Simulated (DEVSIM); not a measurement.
Device: TaN/ZrO2/SiO2/p-Si capacitor, at 300 K.

| layer (left to right) | material | thickness (nm) | Na (cm⁻³) |
|---|---|---|---|
| 1 | ZrO2 | 6.90 | - |
| 2 | SiO2 | 1.20 | - |
| 3 | Si | 3300 | 1.5e16 |

Metal gate on the left, work function 4.4 eV. Fixed charge at the semiconductor interface 4.5e10 cm⁻² (in units of +e); no interface traps.

This is a model device: material constants are rounded textbook-type values typed into the input, and sizes, dopings and lifetimes were drawn at random. Values at 300 K.

```
parameter      ZrO2  SiO2       Si
-------------  ----  ----  -------
gap (eV)        5.7     9    1.124
affinity (eV)   2.6   0.9     4.05
permittivity     25   3.9     11.7
Nc (cm⁻³)         -     -  2.86e19
Nv (cm⁻³)         -     -   3.1e19
```

DEVSIM, 1D Poisson equation in equilibrium, Boltzmann statistics, complete ionisation; no quantum confinement or tunnelling. Metal contacts follow the ideal Schottky-Mott rule: no Fermi-level pinning, no interface dipoles.

Question: Tabulate band edges, carrier densities and field at -0.1 V on the gate.

Answer: Energies count from the Fermi level of the right contact; mesh points crowd at the junctions.

| x (μm) | Ec (eV) | Ev (eV) | n (cm⁻³) | p (cm⁻³) | field (V/cm) |
|---|---|---|---|---|---|
| 0.000 | 1.900 | -3.800 | < 1e2 | < 1e2 | 18000 |
| 0.001323 | 1.902 | -3.798 | < 1e2 | < 1e2 | 18000 |
| 0.003565 | 1.906 | -3.794 | < 1e2 | < 1e2 | 18000 |
| 0.005680 | 1.910 | -3.790 | < 1e2 | < 1e2 | 18000 |
| 0.007214 | 3.616 | -5.384 | < 1e2 | < 1e2 | 110000 |
| 0.007824 | 3.623 | -5.377 | < 1e2 | < 1e2 | 110000 |
| 0.009004 | 0.480 | -0.644 | 2.5e11 | 4.6e8 | 44000 |
| 0.01325 | 0.498 | -0.626 | 1.2e11 | 9.5e8 | 43000 |
| 0.02167 | 0.534 | -0.590 | 3.1e10 | 3.8e9 | 41000 |
| 0.04130 | 0.610 | -0.514 | 1.6e9 | 7.3e10 | 37000 |
| 0.08441 | 0.747 | -0.377 | 8100000 | 1.4e13 | 27000 |
| 0.2439 | 0.922 | -0.202 | 9200 | 1.3e16 | 1300 |
| 0.5596 | 0.927 | -0.197 | 7700 | 1.5e16 | ≈ 0 |
| 1.296 | 0.927 | -0.197 | 7700 | 1.5e16 | ≈ 0 |
| 2.601 | 0.927 | -0.197 | 7700 | 1.5e16 | ≈ 0 |
| 3.006 | 0.927 | -0.197 | 7700 | 1.5e16 | ≈ 0 |
| 3.179 | 0.927 | -0.197 | 7700 | 1.5e16 | ≈ 0 |
| 3.252 | 0.927 | -0.197 | 7700 | 1.5e16 | ≈ 0 |
| 3.290 | 0.927 | -0.197 | 7700 | 1.5e16 | ≈ 0 |
| 3.301 | 0.927 | -0.197 | 7700 | 1.5e16 | ≈ 0 |
| 3.306 | 0.927 | -0.197 | 7700 | 1.5e16 | ≈ 0 |
| 3.308 | 0.927 | -0.197 | 7700 | 1.5e16 | ≈ 0 |
